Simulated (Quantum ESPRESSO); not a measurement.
Quantum ESPRESSO run on Mo3Si (P1, 8 atoms in the cell): self-consistent single point.

Method: PBE, GBRV 1.5 ultrasoft (PBE) pseudopotentials (plane waves; Quantum ESPRESSO).

The change in words: atoms moved at random. Reference geometry:
```
Mo3Si
1.0
    4.93890     0.00000     0.00000
    0.00000     4.93890     0.00000
    0.00000     0.00000     4.93890
Si Mo
2 6
Direct
  0.50000   0.50000   0.50000
  0.00000   0.00000   0.00000
  0.25000   0.00000   0.50000
  0.50000   0.25000   0.00000
  0.50000   0.75000   0.00000
  0.75000   0.00000   0.50000
  0.00000   0.50000   0.75000
  0.00000   0.50000   0.25000
```

Reference input (self-consistent single point, DFT, PBE, plane waves, GBRV 1.5 ultrasoft (PBE) pseudopotentials): ecutwfc = 40 Ry; ecutrho = 320 Ry; occupations = smearing; smearing = gaussian; degauss = 0.0147 Ry; potentials = {Si: si_pbe_v1.uspp.F.UPF, Mo: mo_pbe_v1.uspp.F.UPF}; K_POINTS = automatic 5 5 5 0 0 0; conv_thr = 1e-09 Ry; mixing_beta = 0.4. This run's input differs from it in these lines:

```diff
@@ -26,10 +26,10 @@
 ATOMIC_POSITIONS {crystal}
-Si    0.50000000    0.50000000    0.50000000
-Si    0.00000000    0.00000000    0.00000000
-Mo    0.25000000    0.00000000    0.50000000
-Mo    0.50000000    0.25000000    0.00000000
-Mo    0.50000000    0.75000000    0.00000000
-Mo    0.75000000    0.00000000    0.50000000
-Mo    0.00000000    0.50000000    0.75000000
-Mo    0.00000000    0.50000000    0.25000000
+Si    0.50998900    0.48953300    0.51125700
+Si   -0.00232400    0.01133200    0.00582900
+Mo    0.25117000    0.00829500    0.49371100
+Mo    0.50113200    0.25420100   -0.00078500
+Mo    0.49771800    0.73672700   -0.00306500
+Mo    0.74633000   -0.00698900    0.50006200
+Mo    0.00256600    0.50650200    0.75290500
+Mo   -0.00658000    0.50040000    0.24008500
 K_POINTS {automatic}
```

Output, abridged:

```
     Self-consistent Calculation

     iteration #  1     ecut=    40.00 Ry     beta= 0.40

     Threshold (ethr) on eigenvalues was too large:
     Diagonalizing with lowered threshold

     total energy              =    -855.39740021 Ry
     estimated scf accuracy    <       0.20731600 Ry

     iteration #  2     ecut=    40.00 Ry     beta= 0.40

     total energy              =    -855.39004880 Ry
     estimated scf accuracy    <       0.05517748 Ry

     iteration #  3     ecut=    40.00 Ry     beta= 0.40

     total energy              =    -855.38553468 Ry
     estimated scf accuracy    <       0.17489915 Ry

   [... 10 blocks of this kind left out ...]

     iteration # 14     ecut=    40.00 Ry     beta= 0.40

     total energy              =    -855.40478212 Ry
     estimated scf accuracy    <          1.3E-09 Ry

     iteration # 15     ecut=    40.00 Ry     beta= 0.40
     End of self-consistent calculation

     the Fermi energy is    19.2802 ev

!    total energy              =    -855.40478212 Ry
     estimated scf accuracy    <          3.2E-10 Ry
     smearing contrib. (-TS)   =      -0.00491566 Ry
     internal energy E=F+TS    =    -855.39986645 Ry

     convergence has been achieved in  15 iterations

     Forces acting on atoms (cartesian axes, Ry/au):

     atom    1 type  1   force =    -0.01614004    0.01691274   -0.02167741
     atom    2 type  1   force =     0.00369267   -0.01796690   -0.01289694
     atom    3 type  2   force =    -0.01207300   -0.02399425    0.01457086
     atom    4 type  2   force =    -0.00648768   -0.04230907    0.00410403
     atom    5 type  2   force =     0.00153132    0.05478173    0.00992865
   [... lines left out ...]

     Total force =     0.104109     Total SCF correction =     0.000039

          total   stress  (Ry/bohr**3)                   (kbar)     P=      -46.84
  -0.00032581  -0.00001018   0.00000686          -47.93       -1.50        1.01
  -0.00001018  -0.00030942  -0.00000382           -1.50      -45.52       -0.56
   0.00000686  -0.00000382  -0.00031992            1.01       -0.56      -47.06

   JOB DONE.
```

The run converged in 15 iterations. Against the reference run the free energy rises by 23.2 meV/atom, the pressure goes from -5.64 to -4.68 GPa and the largest force goes from 0.000 to 1.432 eV/Å. The full log also holds: “c_bands:  1 eigenvalues not converged”.

The starting cell has typed, rounded lattice constants, without a prior relaxation at this level. Its lattice was rescaled by a random factor within 2.5 % of one. For this run, on top of that: atoms moved at random. Spin polarisation is off. With a pressure of about -5 GPa the cell is away from its equilibrium volume at this level. Forces in this geometry exceed 1 eV/Å.

Cost on one core of a shared machine: roughly 5 min.
